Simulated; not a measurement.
A run: Cr with a change (tensor shear ε_yz = −0.88 %); r2SCAN/PAW, no SOC.

Input:

Input:
```yaml
crystal:
  lattice:
    - [-1.4148212311, 1.4023708042, 1.4023708042]
    - [1.4148212311, -1.4272716579, 1.4272716579]
    - [1.4148212311, 1.4272716579, -1.4272716579]
  atoms:
    - { symbol: Cr, position: [0, 0, 0] }
basis: { ecutwfc: 500, ecutrho_ratio: 4, xc_grid: 4, fft_grid_basis: typed }
kpoints: { mp_grid: { grid: [33, 33, 33] } }
hamiltonian:
  xc: r2scan
  dispersion: none
  pseudopotentials: { kind: paw }
scf: { occupations: { method: fermi_dirac, width: 0.1 }, convergence: { dr2_threshold: 0.0000000001 } }
relax: { f_tol: 0.005, max_steps: 50 }
output: { forces: true, stress: true }
checkpoint: { write: state.ck, write_every: 1000 }
```

Output (explanatory and most iteration lines left out):

```
Relaxation: its limit of steps is 50 (relax.max_steps)
Pseudopotential: Cr, paw, valence charge 14
Crystal: 1 atoms, lattice volume = 11.327 Å³
Basis set: ecut = 500 eV, 321 PW (Γ), exchange–correlation on 72×72×72 points (64 copies of the dense FFT grid, shifted against one another)
Bands: 11, of which v1, the nominal top of the filled ones, is band 7 counted from 1 (6 counted from 0)
Symmetry: 8 space group operations
Space group: Fmmm (ITA 69), of the structure as read, at distance tolerance 2.2e-5 Å
k-points: 4913 of 35937
Functional: x = r2scan, c = r2scan; τ floored in thin density (d = 2e-4 eV/Å³)
SCF iter   1: F=—  HF=-3382.465154 eV  |F-HF|=—  |Δ(HF+E_count)|=         —  Δρ=1.67e-2  dr2=2.25e-2  dr2_τ=1.16e-2  ethr=1.77e-3  ⟨swp⟩=4.1  Hψ=262483  notcnv=0
SCF iter   2: F=—  HF=-3382.462608 eV  |F-HF|=—  |Δ(HF+E_count)|=   2.55e-3  Δρ=1.05e-2  dr2=7.70e-3  dr2_τ=5.18e-4  ethr=1.61e-4  ⟨swp⟩=2.9  Hψ=146416  notcnv=0
SCF 1 converged in 7 iterations: F = -3382.461014 eV  dr2 = 5.23e-11
relax step   1: F+E_penalty+E_count = -3382.46101383 eV  Δ(F+E_penalty+E_count) = +0.000e0 eV  max|allowed force component| = 0.000e0 eV/Å  Δτ_max = 0.0000 Å  (7 SCF iters, accepted)
Crystal: 1 atoms, lattice volume = 11.327 Å³
SCF iter   1: F=—  HF=-3382.461014 eV  |F-HF|=—  |Δ(HF+E_count)|=         —  Δρ=1.46e-6  dr2=5.23e-11  dr2_τ=2.48e-11  ethr=1.00e-12  ⟨swp⟩=1.0  Hψ=305027  notcnv=0
SCF iter   2: F=-3382.461014 eV  HF=-3382.461014 eV  |F-HF|=1.55e-11  |Δ(HF+E_count)|=  5.73e-11  Δρ=8.57e-7  dr2=1.85e-11  dr2_τ=7.31e-12  ethr=1.00e-12  ⟨swp⟩=3.3  Hψ=145928  notcnv=0
SCF 2 converged in 2 iterations: F = -3382.461014 eV  dr2 = 1.85e-11
SCF converged after 2 iterations
Free energy (F): -3382.461014 eV
Internal energy: -3382.440167 eV  (E = F + TS)
E sigma→0 (E₀):  -3382.450591 eV
Entropy (-TS):   -0.020847 eV (-20.847 meV/atom)
Fermi energy:    19.783373 eV
--- Forces (eV/Å), atoms counted from 1 ---
  atom   1  Cr     0.00000000     0.00000000     0.00000000
--- Stress (GPa, compression-positive) ---
        0.079567      -0.000000      -0.000000
       -0.000000       0.040226       1.896725
       -0.000000       1.896725       0.040226
  P = ⅓ Tr σ = 0.0533 GPa (0.533 kbar)
--- Relaxed structure (1 steps of the walk, 1 accepted, 0 SCFs on fresh bases) ---
  atoms:
    - { symbol: Cr, position: [0.0, 0.0, 0.0] }
```

The cells carry an imposed strain or load. No phonon test of stability was made. The final runs are not spin-polarised: real chromium is antiferromagnetic at low temperature, an order that this one-atom cell cannot hold, so the energy and stress are those of the non-magnetic state. The cell was made from Cr in the bcc (W type) structure (space group Im-3m, No. 229; non-magnetic) by this change: tensor shear ε_yz = −0.88 %.
